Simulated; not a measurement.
For NbAs2 (model structure, started from the MoP2 type, Cmc2₁, No. 36, 6 atoms in the cell), LDA (plane waves, PAW) gives:

- bulk modulus: 137 GPa
- cohesive energy: 5.97 eV/atom

Problem. What does r²SCAN (PAW) give for the same quantities?

Solution. 
- bulk modulus: 127 GPa (falls by 7.3 %)
- cohesive energy: 4.54 eV/atom (falls by 1.43 eV/atom)

Changes are worked out from the printed values.

Unless a cell is named, each level is at its own relaxed cell (LDA 17.61, r²SCAN 18.51 Å³/atom).

Caveats: the bulk modulus is −V dP/dV from two relaxed cells at ±2 % in volume (LDA, r²SCAN). The program's density-functional and Hartree–Fock values are scalar-relativistic unless marked +SOC, with PAW data made under PBE.

A model structure was made by putting elements into a prototype or built by hand; it is no filed structure, need not be a known phase, and can be a saddle point held by its symmetry.
